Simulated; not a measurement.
Start from PtS₂ in the CdI2 type structure (space group P-3m1, No. 164; relaxed with PBEsol-D3(BJ): a = 3.559 Å, c = 4.385 Å; layered, with c far shorter than measured).

The change: a free-standing slab of 2 layers (6 atoms, 3 a layer) is cut normal to the stacking axis, with 15 Å of vacuum and the in-plane cell relaxed.

Levels (PAW): PBEsol-D3(BJ) (420 eV, scalar-relativistic without spin-orbit coupling); r2SCAN (500 eV, no spin-orbit coupling); HSE06 (420 eV, without spin-orbit coupling).

One geometry, relaxed with PBEsol-D3(BJ), under each level:

| level | band gap | lowest conduction level above the VBM at special points |
|---|---|---|
| PBEsol-D3(BJ) | 0.58 eV | K 0.77 eV; M 1.47 eV; Γ 1.81 eV |
| r2SCAN | 0.77 eV | K 0.96 eV; M 1.63 eV; Γ 1.96 eV |
| HSE06 | ? | ? |

Give the withheld HSE06 results.


- HSE06, band gap: 1.23 eV
- HSE06, lowest conduction level above the VBM at special points: K 1.47 eV; M 2.15 eV; Γ 2.46 eV

Single points use the geometry relaxed with PBEsol-D3(BJ), which draws the layers much too close together. The gap of a PtS₂ bilayer depends strongly on that spacing, so these gaps belong to this compressed geometry. HSE06 was sampled on its mesh, a few special points and the semilocal edge points, so its gap is an upper bound. With Pt present, leaving out spin-orbit coupling can change the band edges. No phonon test of stability was made. All final runs are without spin polarisation.
